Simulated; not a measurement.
## PtS2: biaxial strain −1.00 %, plane normal [001], relaxed out of plane

Base system: PtS2 in the CdI2 type structure (space group P-3m1, No. 164; relaxed with PBE-D3(BJ) to a = 3.5836 Å, c = 4.6568 Å, with c well below the measured value; layered, stacked along the Cartesian z axis). Axes: x lies along a and z along c of the hexagonal cell.

Perturbation: biaxial strain −1.00 %, plane normal [001], relaxed out of plane (Cartesian); in-plane vectors clamped, the third vector and the atoms free.

Calculations: PBE-D3(BJ), no spin-orbit coupling. k-mesh 15×15×10 (Γ-centred); smearing 0.05 eV (Fermi–Dirac).

| quantity | base | changed | shift |
|---|---|---|---|
| volume per atom | 17.26 Å³ | 17.21 Å³ | -0.05 Å³ |
| space group | P-3m1 (No. 164) | P-3m1 (No. 164) | – |
| band gap (uncertain: the Fermi level lies in a band; the changed cell) | zero | 0.12 eV | – |
| out-of-plane strain (rough) | – | +1.73 % | – |

Cost of the whole job for the changed cell (relaxation, final SCF and bands): roughly 40 core-seconds.

Without a gap, meshes like the base's 15×15×10 leave anisotropic stresses uncertain by several tenths of a GPa, and small strain energies with them. Spin-orbit coupling, missing from the scalar runs, can matter with Pt. Whether these cells are dynamically stable was not tested. The final runs are not spin-polarised. The zero or small gap of PtS2 belongs to these cells with too closely spaced layers, and can change with the layer spacing and the level of theory.
